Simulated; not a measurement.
A geometry from early in the relaxation of the (100) surface of rock-salt TiN, Ta on all Ti sites of the top plane (bottom of the slab: a bare face, its two planes held).

Host crystal: rock-salt TiN, a metal or without a clear band gap (PBE).

```
CELL_PARAMETERS angstrom
      3.00301     0.00000     0.00000
      0.00000     3.00301     0.00000
      0.00000     0.00000    27.00000
ATOMIC_POSITIONS crystal
  N  0.00000 0.00000 0.30227
  Ti 0.50000 0.50000 0.30227
  N  0.50000 0.50000 0.38092
  Ti 0.00000 0.00000 0.38092
  N  0.00000 0.00000 0.45960
  Ti 0.50000 0.50000 0.45968
  N  0.50000 0.50000 0.53838
  Ti 0.00000 0.00000 0.53789
  N  0.00000 0.00000 0.61654
  Ti 0.50000 0.50000 0.61732
  N  0.50000 0.50000 0.70013
  Ta 0.00000 0.00000 0.69307
```

Set-up: 12 atoms, 10.7 Å thick at the start; mesh 12x12x1; 0.1 eV smearing; dipole correction on; one frame; symmetry of the start imposed; no spin, no spin-orbit, no U.

### Question
Which of the free atoms feel forces over three tenths of the largest in PBE, and what are they? Held atoms (counted from 1): 1, 2, 3, 4.

### Answer


```json
[
 {"atom": "N11", "Fx (eV/Å)": "0.00", "Fy": "0.00", "Fz": "1.02"},
 {"atom": "Ta12", "Fx (eV/Å)": "0.00", "Fy": "0.00", "Fz": "-0.86"},
 {"atom": "Ti10", "Fx (eV/Å)": "0.00", "Fy": "0.00", "Fz": "-0.40"}
]
```
